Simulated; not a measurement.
# Zinc-blende NaF (model structure)

Calculation: PBE-D3(BJ) (PAW).

Run with plane-wave cutoff 500 eV, 10×10×10 k mesh, gaussian smearing 0.02 eV, scalar-relativistic PAW data made under PBE.

Cell (relaxed at this level):

```yaml
crystal:
  lattice:
    - [0.00000, 2.54559, 2.54559]
    - [2.54559, 0.00000, 2.54559]
    - [2.54559, 2.54559, 0.00000]
  atoms:
    - { symbol: Na, position: [0.00000, 0.00000, 0.00000] }
    - { symbol: F, position: [0.25000, 0.25000, 0.25000] }
```

```
Item                           Result
--------  ---------------------------
band gap  5.57 eV (on the SCF k mesh)
```

Note: the relaxation could raise the start's symmetry but not lower it, so the cell can be a saddle point.

The computed numbers hold no vibrational or temperature effects.

A model structure was made by putting elements into a prototype or built by hand; it is no filed structure, need not be a known phase, and can be a saddle point held by its symmetry.
